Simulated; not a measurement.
## SiC (Imm2): band-edge transport data

```
CSi
1.0
   -0.02332     2.18819     2.22969
    2.18819    -0.02332     2.22969
    2.16487     2.16487     0.00000
Si C
1 1
Direct
  0.99909   0.99909   0.00091
  0.25091   0.25091   0.24909
```

All values below come from PBE with spin-orbit coupling, rigid bands (plane waves, PAW). Condition of this run: biaxial stress in (110) of -10 GPa (compression positive) (the target of the relaxation). Geometry: cell and atoms relaxed with PBEsol, then loaded as said.

- band gap = 1.19 eV
- electron conductivity mass (300 K, dilute) = 0.35 (x), 0.35 (y), 0.24 (z) mₑ
- hole conductivity mass (300 K, dilute) = 0.51 (x), 0.51 (y), 0.73 (z) mₑ
- effective density of states N_c (300 K) = 1.0e19 cm⁻³
- effective density of states N_v (300 K) = 3.5e19 cm⁻³
- density-of-states mass, electrons = 0.54 mₑ
- density-of-states mass, holes = 1.26 mₑ
- Seebeck coefficient, n-type 1e19 cm⁻³, 300 K = -221 μV/K
- best n-type power factor at 300 K for τ = 10 fs (best axis; densities from 1e16 to 1e21 cm⁻³ tried, whether or not they can be reached) = 6.6 μW/(cm·K²) at 3e19 cm⁻³
- Seebeck coefficient, p-type 1e19 cm⁻³, 300 K = 330 μV/K

Rigid bands; masses and Seebeck coefficients take one relaxation time τ for all states and one kind of carrier; polarons and phonon drag are left out. Geometry: cell and atoms relaxed with PBEsol.
